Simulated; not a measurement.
Start of a relaxation of (Zn,Mg)(S,Se) alloy cell MgZn3S3Se (zinc blende start), prepared with a machine-learned potential:

```yaml
crystal:
  lattice:
    - [0.00182, 5.58712, 5.58758]
    - [5.58712, 0.00182, 5.58758]
    - [5.58894, 5.58894, 0.00000]
  atoms:
    - { symbol: Zn, position: [0.99126, 0.99126, 0.00830] }
    - { symbol: Zn, position: [0.99126, 0.99126, 0.50917] }
    - { symbol: Zn, position: [0.99643, 0.51257, 0.99550] }
    - { symbol: Mg, position: [0.99535, 0.51497, 0.49484] }
    - { symbol: Zn, position: [0.51257, 0.99643, 0.99550] }
    - { symbol: Mg, position: [0.51497, 0.99535, 0.49484] }
    - { symbol: Zn, position: [0.50014, 0.50014, 0.99832] }
    - { symbol: Zn, position: [0.50014, 0.50014, 0.50141] }
    - { symbol: Se, position: [0.12593, 0.12593, 0.12407] }
    - { symbol: Se, position: [0.11906, 0.11906, 0.63094] }
    - { symbol: S, position: [0.13010, 0.62576, 0.11618] }
    - { symbol: S, position: [0.13010, 0.62576, 0.62796] }
    - { symbol: S, position: [0.62576, 0.13010, 0.11618] }
    - { symbol: S, position: [0.62576, 0.13010, 0.62796] }
    - { symbol: S, position: [0.62422, 0.62422, 0.12578] }
    - { symbol: S, position: [0.61695, 0.61695, 0.63305] }
```

Level of theory: PBE (plane waves to 420 eV, PAW). Scalar-relativistic, without spin–orbit coupling. Its k-point mesh 4×4×4, Fermi–Dirac width 0.01 eV.

Held fixed: nothing of the cell; free forces relaxed under 0.03 eV/Å.

### Question
What does it relax into, and how much energy is released?

### Answer
The energy falls by 0.017 eV, and the end has space group Imm2, which the start had and the run cannot lower.

```yaml
crystal:
  lattice:
    - [0.00764, 5.58004, 5.58128]
    - [5.58004, 0.00764, 5.58128]
    - [5.58768, 5.58768, 0.00000]
  atoms:
    - { symbol: Zn, position: [0.99318, 0.99318, 0.00558] }
    - { symbol: Zn, position: [0.99318, 0.99318, 0.50805] }
    - { symbol: Zn, position: [0.99600, 0.50984, 0.99708] }
    - { symbol: Mg, position: [0.99634, 0.51219, 0.49573] }
    - { symbol: Zn, position: [0.50984, 0.99600, 0.99708] }
    - { symbol: Mg, position: [0.51219, 0.99634, 0.49573] }
    - { symbol: Zn, position: [0.50046, 0.50046, 0.99814] }
    - { symbol: Zn, position: [0.50046, 0.50046, 0.50095] }
    - { symbol: Se, position: [0.12431, 0.12431, 0.12569] }
    - { symbol: Se, position: [0.12093, 0.12093, 0.62907] }
    - { symbol: S, position: [0.12860, 0.62660, 0.11601] }
    - { symbol: S, position: [0.12860, 0.62660, 0.62879] }
    - { symbol: S, position: [0.62660, 0.12860, 0.11601] }
    - { symbol: S, position: [0.62660, 0.12860, 0.62879] }
    - { symbol: S, position: [0.62412, 0.62412, 0.12588] }
    - { symbol: S, position: [0.61859, 0.61859, 0.63141] }
```
